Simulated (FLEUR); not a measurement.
**Converging the basis cutoff: TmS (Fm-3m, 2 atoms in the cell)**

```
TmS
1.0
    0.00000     2.68986     2.68986
    2.68986     0.00000     2.68986
    2.68986     2.68986     0.00000
Tm S
1 1
Direct
  0.50000   0.50000   0.50000
  0.00000   0.00000   0.00000
```
Moments meant for the start (each program seeds them in its own way; μB, in the order of the atoms Tm S): 2.0 0.0.

Level of theory: FLEUR with PBEsol, all-electron FLAPW (FLEUR), scalar-relativistic valence.

Base settings: Kmax = 4.3 1/bohr; GmaxXC = 12.9 1/bohr; xcFunctional = PBEs; jspins = 2; l_soc = F; mode = hist; fermiSmearingEnergy = 0.00367493 Htr; mesh (inpgen div1-3) = 4 4 4; inpgen gamma flag = true; Gmax = 12.9 1/bohr.

Moved along: Gmax, GmaxXC.

The second cell is the first with its lattice scaled by 0.98.

The mesh stays at the base's, so the ladder's end is converged at best in this setting alone.

Only quantities that move along the ladder and can be compared are tabulated.

The starting cell comes from a database of computed structures (which also holds hypothetical and non-ambient phases and stackings), without a prior relaxation at this level. Its lattice was rescaled by up to half a per cent. With one magnetic atom in the cell only a parallel order is possible. With U or open f shells several self-consistent states can exist. The f electrons are in the valence without U or exact exchange, which can misplace them near the Fermi level. Spin-orbit terms, which matter for f shells, are left out. Values depend on the basis (sphere radii, cutoffs, local orbitals), which need not be converged.

```csv
Kmax,free energy less the last step's (meV/atom),energy of the compressed cell less the first (meV/atom),net moment (μB/atom)
2.54 1/bohr,2358.19,34.05,0.553
2.72 1/bohr,1053.32,149.89,0.567
2.88 1/bohr,536.04,85.38,0.589
3.04 1/bohr,299.60,29.88,0.600
3.19 1/bohr,159.18,56.67,0.608
3.33 1/bohr,96.02,51.84,0.612
3.6 1/bohr,34.71,54.09,0.617
4.08 1/bohr,6.99,52.10,0.620
4.3 1/bohr,4.01,51.86,0.621
4.71 1/bohr,1.57,51.90,0.621
5.27 1/bohr,0.43,51.74,0.621
5.69 1/bohr,0.00,51.68,0.621
```

Coarsest Kmax that holds the net moment within 0.05 μB/atom of the last step, with all finer ones: 2.88 1/bohr; the step before is off by 0.054 μB/atom.

Coarsest Kmax that holds the energy of the compressed cell less the first within 1 meV/atom of the last step, with all finer ones: 4.08 1/bohr; the step before is off by 2.4 meV/atom.

Coarsest Kmax that holds the free energy within 1 meV/atom of the last step, with all finer ones: 5.27 1/bohr; the step before is off by 1.6 meV/atom.

The energy difference between the two cells stays within 1 meV/atom of the last step's from 4.08 1/bohr on, the total only from 5.27 1/bohr on: much of the error is common to both cells and cancels.
